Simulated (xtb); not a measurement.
xtb 6.7.1, GFN2-xTB: Nb(NtBu)(Cl)2(OSiH3) (CC(C)(C)[N]=[Nb]([Cl])([Cl])[O][SiH3]), 22 atoms. The geometry is a generated start, not checked to be a minimum at this level.

```
Item                                                                                                           Result
------------------------  -------------------------------------------------------------------------------------------
method                                                                                                       GFN2-xTB
--acc                                                                                                     1 (default)
--etemp (K)                                                                                             300 (default)
detailed input (--input)  none: ANC optimiser, Lindh (1995) Hessian, microcycle=20, maxdispl=1.0, hlow=0.01 (default)
basis functions                                                                                                    76
valence electrons                                                                                                  62
```

```xyz
22

Nb     0.9035     1.1378     1.5168
N     -0.2031     0.1207     0.6044
C     -1.1560    -0.6337    -0.1099
C     -2.4281    -0.7318     0.7510
C     -1.4481     0.1031    -1.4283
C     -0.5839    -2.0320    -0.3894
H     -3.2004    -1.2922     0.2321
H     -2.1890    -1.2273     1.6904
H     -2.7905     0.2717     0.9698
H     -2.1928    -0.4331    -2.0099
H     -1.8098     1.1055    -1.2048
H     -0.5276     0.1866    -2.0023
H     -1.3003    -2.6293    -0.9467
H      0.3355    -1.9387    -0.9630
H     -0.3562    -2.5259     0.5536
Cl     1.1388     0.2063     3.5353
Cl    -0.1900     3.0432     1.9358
O      2.4561     1.3660     0.4864
Si     3.6523     1.4549    -0.5983
H      3.1714     0.8236    -1.8364
H      4.7883     0.7404    -0.0046
H      3.9300     2.8844    -0.7816
```

Charge 0 and multiplicity 1 are set for this test and not shown to be the ground state.

The structure is relaxed from this start with --opt LEVEL for the levels crude, sloppy, loose, lax, normal, tight, vtight, extreme, once each. Up to the end of the extreme run atoms move by at most 0.15 Å along an axis.

Question: Choose the cheapest level whose final energy lies within 1 meV of that of extreme.

Answer: normal: 9 cycles against 34, ending 0.22 meV above.

| level | cycles | energy above the extreme run (meV) | gradient norm (eV/Å) |
|---|---|---|---|
| crude | 1 | 2.8 | 0.11 |
| sloppy | 1 | 2.8 | 0.11 |
| loose | 1 | 2.8 | 0.11 |
| lax | 1 | 2.8 | 0.11 |
| normal | 9 | 0.22 | 0.016 |
| tight | 12 | 0.100 | 0.013 |
| vtight | 25 | 0.012 | 0.0023 |
| extreme | 34 | — | 0.0018 |
